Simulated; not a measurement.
Base system: Ge in the diamond structure (space group Fd-3m, No. 227; a = 5.7617 Å). Axes: x, y, z lie along the cube axes.

The values are results of DFT with PBE, PAW potentials and a 420 eV plane-wave cutoff, no spin-orbit coupling, not measurements.

Now apply this change: tensor shear ε_xy = +1.71 % (engineering shear γ = 0.0342), atoms relaxed at fixed cell.

Predict the new largest internal atomic displacement and energy relative to the base.

The largest internal atomic displacement comes out as 0.013 Å; the energy goes up by 4.6 meV/atom.

The cells carry an imposed strain or load. No phonon test of stability was made.
